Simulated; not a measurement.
The work function (top / bottom face where they differ) in a series of structures.

Cell A: a slab of Ni (fcc, Fm-3m) cut along (111), 18 atoms, hexagonal cell of 4.31 Å (16.1 Å²), symmetry P31m within 0.02 Å, 10.5 Å thick under 17 Å of vacuum, in-plane vectors held at the crystal's; planes from bottom to top: Ni3 × 5 | Ni2Au; added, foreign or displaced atoms, above the top plane: Au bound to 6 Ni at 2.53 Å; spin state with PBE: parallel moments, net moment 10.9 μB a cell, k-point mesh 12×12×1.
```yaml
crystal:
  lattice:
    - [4.31230, 0.00000, 0.00000]
    - [2.15615, 3.73456, 0.00000]
    - [0.00000, 0.00000, 27.16447]
  atoms:
    - { symbol: Ni, position: [0.33330, 0.00000, 0.29677] }
    - { symbol: Ni, position: [0.00000, 0.33311, 0.37059] }
    - { symbol: Ni, position: [0.00000, 0.00000, 0.44563] }
    - { symbol: Ni, position: [0.33380, 0.00000, 0.52021] }
    - { symbol: Ni, position: [0.00000, 0.33187, 0.59476] }
    - { symbol: Au, position: [0.00000, 0.00000, 0.68463] }
    - { symbol: Ni, position: [0.66670, 0.33330, 0.29677] }
    - { symbol: Ni, position: [0.33311, 0.66689, 0.37059] }
    - { symbol: Ni, position: [0.33333, 0.33333, 0.44526] }
    - { symbol: Ni, position: [0.66620, 0.33380, 0.52021] }
    - { symbol: Ni, position: [0.33187, 0.66813, 0.59476] }
    - { symbol: Ni, position: [0.33333, 0.33333, 0.66882] }
    - { symbol: Ni, position: [0.00000, 0.66670, 0.29677] }
    - { symbol: Ni, position: [0.66689, 0.00000, 0.37059] }
    - { symbol: Ni, position: [0.66667, 0.66667, 0.44526] }
    - { symbol: Ni, position: [0.00000, 0.66620, 0.52021] }
    - { symbol: Ni, position: [0.66813, 0.00000, 0.59476] }
    - { symbol: Ni, position: [0.66667, 0.66667, 0.66882] }
```

Cell B: a slab of Ni (fcc, Fm-3m) cut along (111), 20 atoms, hexagonal cell of 4.31 Å (16.1 Å²), symmetry P3 within 0.02 Å, 13.2 Å thick under 16 Å of vacuum, in-plane vectors held at the crystal's; planes from bottom to top: Ni3 × 5 | Ni2Au | C | O; added, foreign or displaced atoms, above the top plane and within the planes: Au bound to 9 Ni at 2.50–2.78 Å; CO bound through C to 1 Ni at 1.76 Å; spin state with PBE: parallel moments, net moment 10.2 μB a cell, k-point mesh 12×12×1.
```yaml
crystal:
  lattice:
    - [4.31230, 0.00000, 0.00000]
    - [2.15615, 3.73456, 0.00000]
    - [0.00000, 0.00000, 29.09500]
  atoms:
    - { symbol: Ni, position: [0.33329, 0.99993, 0.27649] }
    - { symbol: Ni, position: [0.00008, 0.33316, 0.34540] }
    - { symbol: Ni, position: [0.00000, 0.00000, 0.41542] }
    - { symbol: Ni, position: [0.33357, 0.00058, 0.48505] }
    - { symbol: Ni, position: [0.00288, 0.33245, 0.55465] }
    - { symbol: Au, position: [0.00000, 0.00000, 0.63648] }
    - { symbol: Ni, position: [0.66678, 0.33329, 0.27649] }
    - { symbol: Ni, position: [0.33316, 0.66676, 0.34540] }
    - { symbol: Ni, position: [0.33333, 0.33333, 0.41509] }
    - { symbol: Ni, position: [0.66586, 0.33357, 0.48505] }
    - { symbol: Ni, position: [0.33245, 0.66467, 0.55465] }
    - { symbol: Ni, position: [0.33333, 0.33333, 0.62969] }
    - { symbol: Ni, position: [0.99993, 0.66678, 0.27649] }
    - { symbol: Ni, position: [0.66676, 0.00008, 0.34540] }
    - { symbol: Ni, position: [0.66667, 0.66667, 0.41511] }
    - { symbol: Ni, position: [0.00058, 0.66586, 0.48505] }
    - { symbol: Ni, position: [0.66467, 0.00288, 0.55465] }
    - { symbol: Ni, position: [0.66667, 0.66667, 0.62200] }
    - { symbol: C, position: [0.33333, 0.33333, 0.69004] }
    - { symbol: O, position: [0.33333, 0.33333, 0.72972] }
```

Computed with an electronic-structure code (plane waves, PAW), its PAW set soft_1, cutoff 420 eV. The structures are at rest with PBE, within the held lattices. Neutral cells; Fermi-Dirac smearing of at most 0.10 eV in the solids, energies taken to zero width. Larger cells are relaxed from a start prepared with the learned potential CHGNet till forces fall under 0.03 eV/Å, which some starts already meet. No structure search was made; lower ones may exist. The runs are scalar-relativistic, without spin-orbit coupling. The d electrons get no Hubbard U. No search over spin orders was made beyond those shown. Values are for these cell sizes. A dispersion term ran beside these levels; it doesn't touch the electrons. Vacuum level less Fermi level; the slabs are metallic.

Q: What does PBE give for the work function (top / bottom face where they differ) of each cell (eV)?

A: 
| cell | PBE |
|---|---|
| A | 5.30 / 5.06 |
| B | 5.56 / 5.05 |

With PBE the top face's value of B exceeds that of A by 0.26 eV.

The program is an electronic-structure code.
